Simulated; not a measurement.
The reference is InP in the zinc blende structure (space group F-43m, No. 216; a = 5.9595 Å). Axes: x, y, z lie along the cube axes.

Level of theory: DFT with PBE, PAW potentials and a 420 eV plane-wave cutoff, scalar-relativistic without spin-orbit coupling.

A first run, uniaxial strain ε_xx = +1.56 %, gives secant values C11 ≈ 85 GPa and C12 ≈ 43 GPa from its stress. A second run applies biaxial strain −2.22 %, plane normal [001].

Task: What does linear elasticity predict for −ε⊥/ε∥ in the second run, and what does the run give?

Result: Linear elasticity: 2 C12/C11 = 1.01. The run gives 1.04; any difference comes from nonlinear terms at these strains and numerical noise.

Whether these cells are dynamically stable was not tested.
